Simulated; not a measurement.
A self-consistent single point of a (001) slab of WSi2 (cut from a parent of space group no. 139; 12 atoms in the cell) with the program.

Method of the run: PBE, PAW files (plane waves).

```
WSi2
1.0
    3.17790     0.00000     0.00000
    0.00000     3.17790     0.00000
    0.00000     0.00000    30.36800
Si W
8 4
Cartesian
  1.58895   1.58895   7.99999
  0.00000   0.00000   9.33111
  0.00000   0.00000  11.91501
  1.58895   1.58895  13.24610
  1.58895   1.58895  15.82999
  0.00000   0.00000  17.16111
  0.00000   0.00000  19.74500
  1.58895   1.58895  21.07609
  0.00000   0.00000  14.53801
  1.58895   1.58895  10.62300
  0.00000   0.00000  22.36801
  1.58895   1.58895  18.45299
```

Reference input (self-consistent single point, DFT, PBE, plane waves, PAW files): kpoints.mp_grid.grid = 7 7 1; hamiltonian.xc = pbe; hamiltonian.pseudopotentials = {kind: paw} (the program's default PAW files); scf.occupations.method = methfessel_paxton; scf.occupations.width = 0.272 eV; efield.axis = 3; efield.dipole_correction = true. This run's input differs from it in these lines:

Input:
```diff
@@ -19,3 +19,3 @@
 kpoints:
-  mp_grid: { grid: [7, 7, 1] }
+  mp_grid: { grid: [10, 10, 1] }
 hamiltonian:
```

Output (repeated stretches shortened):

```
SCF iter   1: F=—  HF=-46632.317307 eV  |F-HF|=—  |Δ(HF+E_count)|=         —  Δρ=3.76e-2  dr2=4.61e1  ethr=3.10e-3  p=0.000 e·Å  D=1.44e-7 V/Å  ΔV_dip=-0.00 eV  dr2_dipole=1.34e1  V_vac-E_F(+/−)=7.14/7.14 eV  ⟨swp⟩=9.4  Hψ=6888  notcnv=0
all-band conjugate gradients solve this SCF's bands
efield: sawtooth ramp at fractional position 0.9500 (placed from the atoms, in the widest stretch of the axis that holds none …
   [... lines left out ...]
SCF iter  11: F=—  HF=-46629.476319 eV  |F-HF|=—  |Δ(HF+E_count)|=   5.79e-7  S|Δr|=    0.00e0  Δρ=4.04e-6  dr2=1.70e-7  ethr=8.81e-10  p=0.045 e·Å  D=2.67e-2 V/Å  ΔV_dip=-0.81 eV  dr2_dipole=9.28e-9  V_vac-E_F(+/−)=4.41/5.22 eV  ⟨swp⟩=3.0  Hψ=2154  [...]
SCF iter  12: F=-46629.476319 eV  HF=-46629.476319 eV  |F-HF|=3.27e-8  |Δ(HF+E_count)|=   8.65e-8  S|Δr|=    0.00e0  Δρ=1.74e-6  dr2=1.26e-8  ethr=1.14e-10  p=0.045 e·Å  D=2.67e-2 V/Å  ΔV_dip=-0.81 eV  dr2_dipole=5.70e-10  V_vac-E_F(+/−)=4.41/5.22 [...]
SCF 1 converged in 12 iterations: F = -46629.476319 eV  dr2 = 1.26e-8
Stability not checked (fill_not_monotonic)
Free energy (F): -46629.476319 eV
Internal energy: -46629.477289 eV  (E = F + TS)
E sigma→0 (E₀):  -46629.476562 eV
Entropy (-TS):   0.000970 eV (0.081 meV/atom)
Fermi energy:    6.407644 eV
Dipole field:    D = 0.026714 V/Å  (p = 0.045277 e·Å, saw-weighted, corrected)
Work function:   Φ+ = 4.4101 eV   Φ− = 5.2214 eV
Levels:          The Fermi level and band energies are counted from a zero that moves with the ramp; work functions are not
--- Forces (eV/Å), atoms counted from 1 ---
   [... lines left out ...]
  atom   6  Si    -0.00000000     0.00000000    -0.30415589
  atom   7  Si     0.00000000    -0.00000000     0.96321214
  atom   8  Si     0.00000000     0.00000000     1.21501864
  atom   9  W      0.00000000     0.00000000     0.14416562
  atom  10  W      0.00000000     0.00000000     0.39704567
  atom  11  W     -0.00000000    -0.00000000    -1.41763805
  atom  12  W     -0.00000000     0.00000000    -0.14433202
```

The run converged in 12 iterations. Against the reference run the free energy drops by 1.3 meV/atom and the largest force goes from 1.358 to 1.418 eV/Å.

The starting cell has typed, rounded lattice constants, without a prior relaxation at this level. The slab is cut from that crystal, and its faces are unrelaxed. Its lattice was rescaled in the plane by a random factor within 2.5 % of one. Spin polarisation is off. Forces in this geometry exceed 1 eV/Å.
